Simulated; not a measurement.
Partial pair distribution functions of a relaxed model of amorphous silicon nitride (Si₄₅N₆₀), broadened by 0.06 Å; density 2.94 g/cm³. Computed with PBE, scalar-relativistic without spin-orbit coupling (plane waves to 420 eV, PAW).

It comes from a melt-quench run on a machine-learned potential (CHGNet), relaxed afterwards by DFT. N atoms were pushed apart under 1.9 Å during the dynamics, to hinder bonds among them. The hot cell started wider than the set density and was brought back towards it in steps. It is the lowest in DFT energy of 2 quenches. It is a model cell: composition and starting density were chosen by hand, and all elements were melted together. No dispersion term was used. Its density started from a set value of 2.94 and ended at 2.94 g/cm³. Cooling (nominally 600 K/ps over its main leg) ran many orders faster than in experiment, which tends to leave more defects and strain. Values belong to this one cell and scatter from quench to quench. The volume was held where the preparation left it, at a PBE pressure of -2.0 GPa (tension). Stress components on the final sampling reach 5.1 GPa.

```tsv
r (Å)	g Si-N	g Si-Si	g N-N
1.45	0.01	0.00	0.00
1.55	0.24	0.00	0.00
1.65	3.40	0.00	0.00
1.75	10.22	0.00	0.00
1.85	5.21	0.00	0.00
1.95	1.12	0.00	0.00
2.05	0.20	0.00	0.00
2.15	0.02	0.00	0.00
2.25	0.05	0.00	0.01
2.35	0.02	0.13	0.25
2.45	0.09	0.59	0.85
2.55	0.08	1.04	1.15
2.65	0.06	1.42	1.97
2.75	0.22	1.00	3.02
2.85	0.30	1.49	3.22
2.95	0.29	2.79	2.95
3.05	0.40	3.33	1.83
3.15	0.51	2.69	1.36
3.25	0.75	1.72	0.91
3.35	1.17	0.89	0.67
3.45	1.19	0.64	0.48
3.55	1.24	0.52	0.45
3.65	1.20	0.46	0.49
3.75	1.39	0.27	0.56
3.85	1.47	0.50	0.59
3.95	1.38	0.47	0.62
4.05	1.39	0.38	0.54
4.15	1.48	0.54	0.54
4.25	1.50	0.68	0.79
4.35	1.41	0.94	0.73
4.45	1.39	0.97	0.79
4.55	1.23	1.02	0.98
4.65	0.96	1.22	1.09
4.75	0.75	1.35	1.13
4.85	0.62	0.96	1.22
4.95	0.66	1.16	1.36
5.05	0.65	1.21	1.35
5.15	0.63	1.23	1.24
5.25	0.66	1.18	1.27
```

Within 2.12 Å each Si has 4.07 N neighbours on average.
